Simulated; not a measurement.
**A computed series for hypothetical CsCl type CrSe: response to strain**

The parent structure is CrSe in the CsCl type structure (space group Pm-3m, No. 221; a = 3.205 Å; ferromagnetic; a hypothetical phase, not in the database extracts checked; relaxed with 0.1 eV smearing). Axes: x, y, z lie along the cube axes.

Strains are applied to the cell and any free atomic positions relax; under biaxial strain the out-of-plane vector relaxes too; under stress the whole cell relaxes.

The values are results of PBEsol, no spin-orbit coupling, not measurements.

Notes on the quantities. energy relative to the base: free energy F.

```tsv
change	energy relative to the base	volume per atom	space group
base	0 meV/atom	16.46 Å³	Pm-3m (No. 221)
biaxial strain −0.57 %, plane normal [001], relaxed out of plane	+0.6 meV/atom	16.28 Å³	P4/mmm (No. 123)
biaxial strain +0.61 %, plane normal [001], relaxed out of plane	+0.7 meV/atom	16.65 Å³	P4/mmm (No. 123)
biaxial strain +0.95 %, plane normal [001], relaxed out of plane	+1.7 meV/atom	16.75 Å³	P4/mmm (No. 123)
biaxial strain +0.55 %, plane normal [110], relaxed out of plane	+0.4 meV/atom	16.57 Å³	Cmmm (No. 65)
isotropic strain +0.44 %	+0.6 meV/atom	16.68 Å³	Pm-3m (No. 221)
uniaxial strain ε_xx = −0.23 %	0.0 meV/atom	16.42 Å³	P4/mmm (No. 123)
uniaxial stress, 1 GPa tension along z	+0.3 meV/atom	16.54 Å³	P4/mmm (No. 123)
uniaxial stress, 0.5 GPa compression along z	+0.1 meV/atom	16.42 Å³	P4/mmm (No. 123)
uniaxial stress, 8 GPa compression along x	…	…	P4/mmm (No. 123)
```

Q: Complete the table.

A: 
- uniaxial stress, 8 GPa compression along x, energy relative to the base: -16 meV/atom
- uniaxial stress, 8 GPa compression along x, volume per atom: 13.12 Å³

This is no elastic response: the cell has collapsed to a different, much denser state, whose magnetic moments may differ from the base's. Its energy lies below the base's even without the load's work term, so the base is only a local minimum, and the small strains in the table don't foretell the jump.

The magnetic state is the one reached from the starting moments; the real material's order can differ, and small cells can't hold many antiferromagnetic ones. Beyond what the load breaks, stability against distortions was not tested.
